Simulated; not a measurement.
Step 2 of the relaxation of H interstitial in TiAl (P4/mmm), charge 0: positions (Å) and forces (eV/Å). Method: PBE, PAW (plane waves to 420 eV). 4×4×5 shifted k-points, no spin polarisation. The relaxation began from host sites. No random moves were made, so the site's symmetry is held. Other starts of this defect can end lower.

```
37
Lattice="8.4676 0.0000 0.0000 0.0000 8.4676 0.0000 0.0000 0.0000 8.1530" Properties=species:S:1:pos:R:3:forces:R:3 pbc="T T T"
Ti     1.4169     1.4113     1.9822   -0.0002    0.0000   -0.2499
Al    -0.0430    -0.0411     0.0000    0.0057   -0.0065    0.0000
Ti     1.4169     1.4113     6.1708   -0.0002    0.0000    0.2499
Al     0.0035     0.0023     4.0765    0.0321    0.0326    0.0000
Ti     1.4098     4.2351     2.0409   -0.0039   -0.0102    0.0400
Al    -0.0430     2.8636     0.0000    0.0057    0.0065    0.0000
Ti     1.4098     4.2351     6.1121   -0.0039   -0.0102   -0.0400
Al     0.0035     2.8203     4.0765    0.0321   -0.0326    0.0000
Ti     1.4098     7.0551     2.0409   -0.0039    0.0102    0.0400
Al    -0.0035     5.6451     0.0000    0.0187    0.0000    0.0000
Ti     1.4098     7.0551     6.1121   -0.0039    0.0102   -0.0400
Al    -0.0006     5.6451     4.0765    0.0035    0.0000    0.0000
Ti     4.2422     1.4113     2.0455   -0.0253    0.0000    0.0400
Al     2.8624    -0.0423     0.0000    0.0546   -0.0420    0.0000
Ti     4.2422     1.4113     6.1075   -0.0253    0.0000   -0.0400
Al     2.8219     0.0018     4.0765   -0.0334    0.0328    0.0000
Ti     4.2356     4.2370     2.0424   -0.0039   -0.0024   -0.0102
Al     2.8624     2.8648     0.0000    0.0546    0.0420    0.0000
Ti     4.2356     4.2370     6.1105   -0.0039   -0.0024    0.0102
Al     2.8219     2.8208     4.0765   -0.0334   -0.0328    0.0000
Ti     4.2356     7.0532     2.0424   -0.0039    0.0024   -0.0102
Al     2.8217     5.6451     0.0000   -0.0158    0.0000    0.0000
Ti     4.2356     7.0532     6.1105   -0.0039    0.0024    0.0102
Al     2.8200     5.6451     4.0765   -0.0019    0.0000    0.0000
Ti     7.0618     1.4113     2.0371   -0.0006    0.0000    0.0385
Al     5.6457    -0.0012     0.0000   -0.0028    0.0173    0.0000
Ti     7.0618     1.4113     6.1159   -0.0006    0.0000   -0.0385
Al     5.6478     0.0009     4.0765    0.0036    0.0021    0.0000
Ti     7.0505     4.2382     2.0429    0.0060   -0.0077   -0.0004
Al     5.6457     2.8237     0.0000   -0.0028   -0.0173    0.0000
Ti     7.0505     4.2382     6.1101    0.0060   -0.0077    0.0004
Al     5.6478     2.8216     4.0765    0.0036   -0.0021    0.0000
Ti     7.0505     7.0520     2.0429    0.0060    0.0077   -0.0004
Al     5.6429     5.6451     0.0000    0.0005    0.0000    0.0000
Ti     7.0505     7.0520     6.1101    0.0060    0.0077    0.0004
Al     5.6433     5.6451     4.0765   -0.0021    0.0000    0.0000
H      1.4709     1.4113     0.0000   -0.0630    0.0000    0.0000
```

The cell's energy here lies 0.027 eV above the relaxed end, reached after 6 steps.
